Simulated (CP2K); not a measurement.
A user runs CP2K on AuBr (I4_1/amd, 8 atoms in the cell) and asks whether the run is sound. The aim is a self-consistent single point with DFT PBEsol, GPW, DZVP-MOLOPT-SR-GTH basis, GTH-PBE potentials (GTH_POTENTIALS).

Input as run:

```
&GLOBAL
  PROJECT run
  RUN_TYPE ENERGY_FORCE
  PRINT_LEVEL LOW
&END GLOBAL
&FORCE_EVAL
  METHOD Quickstep
  STRESS_TENSOR ANALYTICAL
  &DFT
    BASIS_SET_FILE_NAME BASIS_MOLOPT
    POTENTIAL_FILE_NAME GTH_POTENTIALS
    &QS
      METHOD GPW
      EPS_DEFAULT 1E-10
    &END QS
    &MGRID
      CUTOFF 500
      REL_CUTOFF 40
      NGRIDS 5
    &END MGRID
    &SCF
      SCF_GUESS ATOMIC
      EPS_SCF 1E-6
      MAX_SCF 100
      ADDED_MOS 12
      &DIAGONALIZATION
        ALGORITHM STANDARD
      &END DIAGONALIZATION
      &MIXING
        METHOD BROYDEN_MIXING
        ALPHA 0.3
        NBUFFER 10
      &END MIXING
      &SMEAR ON
        METHOD METHFESSEL_PAXTON
        SIGMA 0.272
      &END SMEAR
    &END SCF
    &KPOINTS
      SCHEME MONKHORST-PACK 3 3 3
    &END KPOINTS
    &XC
      &XC_FUNCTIONAL
        &PBE
          PARAMETRIZATION PBESOL
        &END PBE
      &END XC_FUNCTIONAL
    &END XC
    &PRINT
      &MO
        EIGENVALUES T
        OCCUPATION_NUMBERS T
        NDIGITS 8
        FILENAME mo
        &EACH
          QS_SCF 0
        &END EACH
        ADD_LAST NUMERIC
      &END MO
      &MULLIKEN OFF
      &END MULLIKEN
    &END PRINT
  &END DFT
  &SUBSYS
    &CELL
      A 6.74401000 0.00000000 0.00000000
      B -0.39767500 6.73227500 0.00000000
      C -3.17316800 -3.36613800 4.90732100
      PERIODIC XYZ
    &END CELL
    &COORD
      SCALED
      Au       0.87500000     0.12500000     0.75000000
      Au       0.87500000     0.62500000     0.75000000
      Au       0.37500000     0.12500000     0.25000000
      Au       0.87500000     0.12500000     0.25000000
      Br       0.30500000     0.30500000     0.00000000
      Br       0.05500000     0.55500000     0.50000000
      Br       0.44500000     0.94500000     0.50000000
      Br       0.69500000     0.69500000     0.00000000
    &END COORD
    &KIND Au
      BASIS_SET DZVP-MOLOPT-SR-GTH-q11
      POTENTIAL GTH-PBE-q11
    &END KIND
    &KIND Br
      BASIS_SET DZVP-MOLOPT-SR-GTH-q7
      POTENTIAL GTH-PBE-q7
    &END KIND
  &END SUBSYS
  &PRINT
    &FORCES ON
    &END FORCES
    &STRESS_TENSOR ON
    &END STRESS_TENSOR
  &END PRINT
&END FORCE_EVAL
```

Output (repeated stretches shortened):

```
 GLOBAL| Method name                                                        CP2K
 GLOBAL| Project name                                                        run
 GLOBAL| Run type                                                   ENERGY_FORCE

 TOTAL NUMBERS AND MAXIMUM NUMBERS

   [... lines left out ...]
                        eps_eigval:                                     1.00E-05
                        level_shift [a.u.]:                             0.000000
                        added MOs                                        12    0
                        Mixing method:                            BROYDEN_MIXING
                                                charge density mixing in g-space
                        Smear method:                          METHFESSEL_PAXTON
                        Smearing width (sigma) [a.u.]:                  2.72E-01
                        Accuracy threshold:                             1.00E-10
                        No outer SCF

 Extrapolation method: initial_guess

 Number of electrons:                                                         72
 Number of occupied orbitals:                                                 36
 Number of molecular orbitals:                                                48

 Number of orbital functions:                                                152
 Number of independent orbital functions:                                    152
 SCF WAVEFUNCTION OPTIMIZATION

  Step     Update method      Time    Convergence         Total energy    Change
     1 NoMix/Diag. 0.30E+00      -     0.30453801      -186.4971426711 -1.86E+02
     2 Broy./Diag. 0.30E+00      -     0.18816941      -192.4493164198 -5.95E+00
     3 Broy./Diag. 0.30E+00      -     0.03543938      -187.4871077048  4.96E+00
     4 Broy./Diag. 0.30E+00      -     0.02882153      -186.5413449718  9.46E-01
     5 Broy./Diag. 0.30E+00      -     0.00102432      -186.0271397943  5.14E-01
     6 Broy./Diag. 0.30E+00      -     0.00043577      -186.0536103545 -2.65E-02
   [... 15 lines left out ...]
    22 Broy./Diag. 0.30E+00      -     0.00000665      -186.0662678782  4.01E-07
    23 Broy./Diag. 0.30E+00      -     0.00000259      -186.0662674259  4.52E-07
    24 Broy./Diag. 0.30E+00      -     0.00000151      -186.0662671981  2.28E-07
    25 Broy./Diag. 0.30E+00      -     0.00000052      -186.0662671746  2.34E-08
  *** SCF run converged in    25 steps ***

  Overlap energy of the core charge distribution:               0.00000056824694
  Self energy of the core charge distribution:               -341.99451298308406
  Core Hamiltonian energy:                                     97.96607266871186
  Hartree energy:                                              89.13099994607481
  Exchange-correlation energy:                                -30.69812666824316
  Smearing free energy correction:                             -0.47070070718875
  Fermi energy:                                                 0.17326866141653

  Total energy:                                              -186.06626717462683

 ENERGY| Total FORCE_EVAL ( QS ) energy [hartree]           -186.066267195803192

   [... lines left out ...]
 STRESS|                        x                   y                   z
 STRESS|      x        1.27770046729E+05   2.96561359320E+04  -8.41493265538E+01
 STRESS|      y        2.96561359320E+04   1.31273610741E+05   7.46355694747E+01
 STRESS|      z       -8.41493265538E+01   7.46355694747E+01   9.98006351000E+04
 STRESS| 1/3 Trace                                             1.19614764190E+05
```

Question: Is this run sound? If not, what is wrong?

Answer: The run is not sound. The fault is an energy in the wrong unit. A bare number is read in the key's own unit, and eV, Ry (13.6 eV) and Ha (27.2 eV) lie far apart, so the setting ends up far from the one that was meant. To fix it, convert the value to the unit that the key expects. The run converged in 25 iterations without an error; against the sound input the free energy rises by 778 meV/atom, the pressure goes from 3.45 to 11.96 GPa, the largest force goes from 0.989 to 3.628 eV/Å and no clean gap remains on the mesh (levels overlap or are partly filled), against 1.66 eV before.

An input that runs soundly differs in these lines (not the only fix; some lines may just follow from the change or write a value another way):
```diff
-        SIGMA 0.272
+        SIGMA [eV] 0.272
```

With that input, the run converged in 12 iterations: free energy E − TS -5069.3434 eV; top of the valence band (on the code's own zero) 3.16 eV; gap on the k-point mesh 1.66 eV; pressure 3.45 GPa; largest force (vector length) 0.989 eV/Å (DFT PBEsol, GPW, DZVP-MOLOPT-SR-GTH basis, GTH-PBE potentials (GTH_POTENTIALS)).

On the sound input: the starting cell comes from a database of published, mostly measured structures (it also holds non-ambient and calculated ones), without a prior relaxation at this level. Spin-orbit coupling is off. Values carry the incompleteness of an atom-centred basis. The potentials were made for another functional than the one used. With a pressure of about 3 GPa the cell is away from its equilibrium volume at this level.
